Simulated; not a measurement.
BeS (I-4m2), PBEsol with spin-orbit coupling, rigid bands run with an electronic-structure code: Condition of this run: uniaxial stress zz = 2 GPa (compression positive) (the target of the relaxation). band gap 2.69 eV, N_c = 6.61e18 cm⁻³ and N_v = 1.54e19 cm⁻³ at 300 K, conductivity masses along x (a = (0.00, 2.43, 2.38) Å; b = (2.43, 0.00, 2.38) Å; c = (2.43, 2.43, 0.00) Å) of 0.295 mₑ (electrons) and 0.709 mₑ (holes). Take k_BT = 0.02585 eV.

Q: What thermal injection velocity √(2k_BT/πm) limits a ballistic channel along the direction named?

A: 9.91e6 cm/s for electrons and 6.39e6 cm/s for holes, a ratio of √(m_h/m_e) = 1.55, for dilute carriers.

Q: Find the intrinsic carrier density and the intrinsic Fermi level.

A: n_i = √(N_c N_v) exp(−E_g/2k_BT) = 1.01e19 × exp(−52.03) = 2.6e-4 cm⁻³. The level lies (k_BT/2) ln(N_v/N_c) = 11 meV from mid-gap (positive towards the conduction band). Each 0.1 eV added to the gap lowers n_i by a factor of 6.9.

Q: A film of it is 3 nm thick, with its normal along the direction named. Estimate the confinement energies in an infinite well.

A: ħ²π²/(2m t²) = 0.376 eV·nm²/(m/mₑ × t²) gives 142 meV for electrons and 58.9 meV for holes, so the gap would widen to about 2.89 eV. Finite barriers and nonparabolic bands lower this, and with several valleys or bands the heaviest mass along the normal sets the lowest level, not this average.

Rigid, parabolic bands with the computed gap; masses take one relaxation time for all states.
